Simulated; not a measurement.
**Migration barriers: interstitial Ca in wurtzite GaN, charge state +2**

Consider interstitial Ca in wurtzite GaN, charge state +2. These are PBE, PAW (plane waves to 420 eV) values and carry that method's errors.

Cell of 72 host sites held at the relaxed PBE lattice; a 2×2×2 k-point mesh shifted by half a step along c; Fermi-Dirac width 0.01 eV, spin-restricted; finite-size errors left in. Energies are static. The charge state is imposed; whether it is stable for some Fermi level was not computed. Sites that were not tried may lie lower.

| Route | Start site over the lowest site run (eV) | Hop (Å) | Forward barrier (eV) | Backward barrier (eV) | Neighbours at the start | Neighbours at the saddle | Saddle order |
|---|---|---|---|---|---|---|---|
| one Ca atom jumps by itself | 0.00 | 2.62 | 2.85 | 2.85 | 3 Ga at 2.41, 3 Ga at 2.65; 3 N at 2.16, 3 N at 2.46 Å | 2 Ga at 2.44, Ga at 2.48; N at 2.07, N at 2.08, N at 2.13 Å | not checked |

Paths come from CI-NEB runs.   A further band (several atoms move together, Ca the farthest, 3.22 Å) gave 0.99 eV forward on its own sampling, 0.99 eV above the lowest site run, but the program raised a warning about an end point of the band, so it is not taken as a result.

The whole set of runs took roughly 16 core-hours.
